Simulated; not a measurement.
**Pt, response to strain**

The reference is Pt in the fcc (Cu type) structure (space group Fm-3m, No. 225; a = 3.9719 Å; relaxed with 0.1 eV smearing). Axes: x, y, z lie along the cube axes.

Strains are applied to the cell and any free atomic positions relax.

Method: PBE/PAW, scalar-relativistic without spin-orbit coupling, earlier PAW set.

Candidates:
(a) uniaxial strain ε_zz = +4.75 %
(b) uniaxial strain ε_yy = −0.41 %
(c) isotropic strain +1.23 %
(d) uniaxial strain ε_xx = +1.04 %

Notes on the quantities. energy relative to the base: free energy F.

Order them by energy relative to the base, highest first.

(a) uniaxial strain ε_zz = +4.75 % (+31 meV/atom), (c) isotropic strain +1.23 % (+16 meV/atom), (d) uniaxial strain ε_xx = +1.04 % (+1.6 meV/atom), (b) uniaxial strain ε_yy = −0.41 % (+0.3 meV/atom)

Stability against distortions was not tested. The final runs are not spin-polarised. Pt lies near a magnetic instability that expansion can trigger; it was not tested.
